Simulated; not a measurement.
# CaSi2 (0 0 1) on silicon (1 1 1) (film strained to the substrate, started from cuts of the bulks and a machine-learned relaxation)

A periodic stack without vacuum, CaSi2 (0 0 1) on silicon (1 1 1) (film strained to the substrate, started from cuts of the bulks and a machine-learned relaxation): substrate slab Si10, film Ca6Si12, surface cells [[0, -1], [1, -1]] and [[0, 1], [-1, 0]], film strained by -0.3 and -0.3 %, outermost planes Si/Si and Si/Si as cut, which need not be the usual terminations and can put a slab off its formula.

The start was prepared with a machine-learned potential, and the result is one local minimum, with the in-plane cell held and forces under 0.04 eV/Å; the film can end far from its bulk form.

Level of theory: PBE (plane waves to 420 eV, PAW). No spin–orbit coupling; the runs are not spin-polarised; PBE gaps are too small against experiment. Its k-point mesh 9×9×1, Fermi–Dirac width 0.05 eV.

```
Quantity                                                                                    Value
--------------------------------------------------------------------------------  ---------------
interface area                                                                            13.0 Å²
period                                                                                    45.32 Å
gaps between the outermost planes at the two interfaces                           0.99 and 0.99 Å
Si–Si contacts across the interfaces within 1.22 times the sum of covalent radii   6, mean 2.44 Å
Ca–Si contacts across the interfaces within 1.22 times the sum of covalent radii   2, mean 3.09 Å
```

```yaml
crystal:
  lattice:
    - [3.86758, -0.00115, 0.04789]
    - [1.93373, 3.34887, 0.10724]
    - [3.30360, 2.57820, 45.44626]
  atoms:
    - { symbol: Si, position: [0.29879, 0.70036, 0.03987] }
    - { symbol: Si, position: [0.77504, 0.80772, 0.00964] }
    - { symbol: Si, position: [0.44560, 0.28338, 0.10418] }
    - { symbol: Si, position: [0.11788, 0.97461, 0.08621] }
    - { symbol: Si, position: [0.75665, 0.51907, 0.17386] }
    - { symbol: Si, position: [0.43149, 0.20415, 0.15657] }
    - { symbol: Si, position: [0.06954, 0.75283, 0.24427] }
    - { symbol: Si, position: [0.74211, 0.44410, 0.22626] }
    - { symbol: Si, position: [0.39362, 0.94444, 0.32047] }
    - { symbol: Si, position: [0.87761, 0.03782, 0.29018] }
    - { symbol: Ca, position: [0.84139, 0.02010, 0.83452] }
    - { symbol: Ca, position: [0.55570, 0.81953, 0.71850] }
    - { symbol: Si, position: [0.15655, 0.30198, 0.87921] }
    - { symbol: Si, position: [0.24082, 0.53749, 0.67395] }
    - { symbol: Si, position: [0.52737, 0.74066, 0.78721] }
    - { symbol: Si, position: [0.86992, 0.09793, 0.76592] }
    - { symbol: Ca, position: [0.37102, 0.85125, 0.38854] }
    - { symbol: Ca, position: [0.79426, 0.90321, 0.94158] }
    - { symbol: Si, position: [0.68131, 0.14050, 0.43278] }
    - { symbol: Si, position: [0.48173, 0.61585, 0.89719] }
    - { symbol: Si, position: [0.06037, 0.56625, 0.34235] }
    - { symbol: Si, position: [0.10802, 0.18472, 0.98789] }
    - { symbol: Ca, position: [0.60097, 0.94194, 0.61132] }
    - { symbol: Ca, position: [0.31858, 0.73920, 0.49532] }
    - { symbol: Si, position: [0.91541, 0.22443, 0.65585] }
    - { symbol: Si, position: [0.00612, 0.45478, 0.45071] }
    - { symbol: Si, position: [0.28778, 0.66295, 0.56390] }
    - { symbol: Si, position: [0.63058, 0.02007, 0.54260] }
```
